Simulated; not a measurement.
**VOCl2 (Immm, No. 71; start mp-27712)**

All values below come from PBEsol (PAW).

Settings: plane-wave cutoff 520 eV, 22×22×22 k mesh, Fermi–Dirac smearing 0.05 eV, spin-polarised start, scalar-relativistic PAW data made under PBE.

Cell (relaxed with PBE-D3(BJ)):

Space group Immm (No. 71); a = 3.4514 Å, b = 3.5881 Å, c = 11.8598 Å, α = 90.00°, β = 90.00°, γ = 90.00°

| atom | site | symmetry | x | y | z |
|---|---|---|---|---|---|
| V | 2d | mmm | 0.0000 | 0.5000 | 0.0000 |
| Cl | 4i | mm2 | 0.0000 | 0.0000 | 0.3608 |
| O | 2a | mmm | 0.0000 | 0.0000 | 0.0000 |
(The calculation used a cell of 4 atoms; values per cell refer to that cell.)

For VOCl2 (Immm, No. 71; start mp-27712), the magnetic moment (largest site, within a sphere) comes out as 0.77 μB.

Note: the magnetic order was assumed to be ferromagnetic (one V per cell), not searched for or taken from measurement; cell and atoms aren't relaxed at this level (largest force 0.27 eV/Å, pressure -1.8 GPa); the run came out metallic, but functionals without U or exact exchange can leave correlated insulators metallic, so the missing gap need not be real.

Moments are spin moments.

Computed values are for the static lattice.

A start named mp-… is a Materials Project structure, which can be a computed phase never made.

The program is an electronic-structure code.
